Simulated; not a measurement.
For TaGe2 (model structure, started from the AlB2 type, P6/mmm, No. 191, 3 atoms in the cell), PBEsol (plane waves, PAW) gives:

```
Item                       Result
-------------------  ------------
lattice constant a        4.616 Å
lattice parameter c       2.687 Å
bulk modulus B0           135 GPa
cohesive energy      5.60 eV/atom
```

### Question
What does r²SCAN (plane waves, PAW) give for the same quantities?

### Answer

- lattice constant a: 4.644 Å (rises by 0.6 %)
- lattice parameter c: 2.690 Å (rises by 0.1 %)
- bulk modulus: 133 GPa (is nearly the same)
- cohesive energy: 4.92 eV/atom (shrinks by 0.68 eV/atom)

Changes are worked out from the printed values.

Unless a cell is named, each level is at its own relaxed cell (PBEsol 16.53, r²SCAN 16.74 Å³/atom).

Levels without +SOC leave out spin–orbit coupling, which shifts energies and cells of such heavy elements.

Caveats: the bulk modulus is −V dP/dV from two relaxed cells at ±2 % in volume (PBEsol, r²SCAN). The program's density-functional and Hartree–Fock values are scalar-relativistic unless marked +SOC, with PAW data made under PBE.

A model structure was made by putting elements into a prototype or built by hand; it is no filed structure, need not be a known phase, and can be a saddle point held by its symmetry.

The program is a first-principles code.
